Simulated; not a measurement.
TiO2, response to strain

Consider TiO2 in the anatase structure (space group I4_1/amd, No. 141; a = 3.799 Å, c = 9.701 Å). Axes: x, y, z lie along a, b, c of the conventional cell.

Strains are applied to the cell and any free atomic positions relax.

Level of theory: PBE (PAW; 420 eV plane waves; no spin-orbit coupling).

Notes on the quantities. pressure: mean of the normal stresses, compression positive; energy relative to the base: free energy F.

```
change                        pressure  band gap  energy relative to the base  smallest direct gap  shortest interatomic distance
---------------------------  ---------  --------  ---------------------------  -------------------  -----------------------------
base                          0.00 GPa   2.13 eV                   0 meV/atom              2.43 eV                        1.946 Å
tensor shear ε_xz = +2.00 %  -0.11 GPa   2.14 eV                +2.8 meV/atom              2.44 eV                        1.944 Å
tensor shear ε_xz = +1.67 %  -0.07 GPa   2.13 eV                +2.0 meV/atom              2.44 eV                        1.945 Å
tensor shear ε_xz = +0.33 %   0.00 GPa   2.13 eV                +0.1 meV/atom              2.43 eV                        1.945 Å
tensor shear ε_xz = +1.33 %  -0.04 GPa   2.13 eV                +1.2 meV/atom              2.43 eV                        1.945 Å
tensor shear ε_xz = +1.00 %  -0.03 GPa   2.13 eV                +0.7 meV/atom              2.43 eV                        1.945 Å
tensor shear ε_xz = +0.67 %  -0.01 GPa   2.13 eV                +0.3 meV/atom              2.43 eV                        1.945 Å
```

Whether these cells are dynamically stable was not tested. The final runs are not spin-polarised.
